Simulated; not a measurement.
zinc blende InP, (001) cell, strained to Ge (held in plane at the lattice of Ge): strain -3.23 and -3.23 % in plane, +3.33 % along the normal after relaxing.

```yaml
crystal:
  lattice:
    - [4.07765, 0.00000, 0.00000]
    - [0.00000, 4.07765, 0.00000]
    - [0.00000, 0.00000, 6.15755]
  atoms:
    - { symbol: In, position: [0.00000, 0.00000, 0.00000] }
    - { symbol: P, position: [0.50000, 0.00000, 0.25000] }
    - { symbol: In, position: [0.50000, 0.50000, 0.50000] }
    - { symbol: P, position: [0.00000, 0.50000, 0.75000] }
```

Levels used, each named beside its values: PBE (plane waves to 420 eV, PAW); r2SCAN (plane waves to 500 eV, PAW); PBE with spin-orbit coupling (plane waves to 420 eV, PAW); HSE06 (plane waves to 420 eV, PAW); HSE06 with spin-orbit coupling (plane waves to 420 eV, PAW). Geometries and values that name no level are of the first. Values not marked SOC have no spin–orbit coupling; PBE gaps are too small against experiment. Its k-point mesh 8×8×5, Fermi–Dirac width 0.01 eV. HSE06 ran on meshes of its own (5×5×3, 4×4×3); its edges and gaps are taken over the mesh and over extra points off it, mostly where PBE has its edges.

All levels ran on one geometry.

```
level       mesh  gap (eV)  valence edge over the mean potential (eV)  conduction edge (eV)
---------  -----  --------  -----------------------------------------  --------------------
PBE        8×8×5      0.49                                       3.62                  4.11
r2SCAN     8×8×5      0.92                                       3.45                  4.37
HSE06      5×5×3      1.25                                       3.21                  4.46
PBE+SOC    8×8×5      0.46                                       3.64                  4.11
HSE06+SOC  4×4×3      1.23                                       3.24                  4.48
```
